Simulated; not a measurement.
Here is the system:

```xyz
16
Lattice="7.4035 0.0000 0.0000 -3.7018 6.1892 0.0000 0.0000 0.0000 5.0689" Properties=species:S:1:pos:R:3 pbc="T T T"
Ti     0.0000     4.1141     0.0000
Ti     3.7018     2.0751     0.0000
Ti     3.7018     2.0751     2.5345
Ti     0.0000     4.1141     2.5345
Ti     1.8965     0.0000     1.2672
Ti     5.5070     0.0000     3.8017
Ti     0.8904     1.5159     3.8017
Ti     2.8114     4.6733     1.2672
Ti    -0.8904     1.5159     1.2672
Ti    -2.8114     4.6733     3.8017
Si     4.5142     0.0000     1.2672
Si     2.8893     0.0000     3.8017
Si     2.2325     3.7497     3.8017
Si     1.4693     2.4395     1.2672
Si    -2.2325     3.7497     1.2672
Si    -1.4693     2.4395     3.8017
```

No spin polarisation.

Level of theory: DFT with PBEsol, PAW potentials and a 420 eV plane-wave cutoff, spin-orbit coupling left out. Γ-centred 6×6×8 mesh, Fermi–Dirac width 0.05 eV.

**Question.** Predict the band gap and pressure.

**Answer.** The band gap is zero and the pressure (mean of the normal stresses, compression positive) comes out as 6.2 GPa.

The cells carry an imposed strain or load. No phonon test of stability was made. The final runs are not spin-polarised. The cell was made from Ti5Si3 (space group P6_3/mcm, No. 193) by this change: uniaxial strain ε_yy = −3.47 %.
